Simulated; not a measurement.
# How the enthalpy of formation of Nb3Si (model structure, started from the D03 type, Fm-3m, No. 225, 4 atoms in the cell) moves with the method

No measured value is used here.

```
level (code)         value (eV/atom)
-------------------  ---------------
PBE                  -0.155
PBEsol               -0.193
PBE-D3(BJ)                …
```

Q: Complete the blanks.

A: 
- PBE-D3(BJ), value (eV/atom): -0.203

Each level is taken at its own relaxed cell. The program's density-functional and Hartree–Fock values are scalar-relativistic unless marked +SOC, with PAW data made under PBE.

A model structure was made by putting elements into a prototype or built by hand; it is no filed structure, need not be a known phase, and can be a saddle point held by its symmetry.
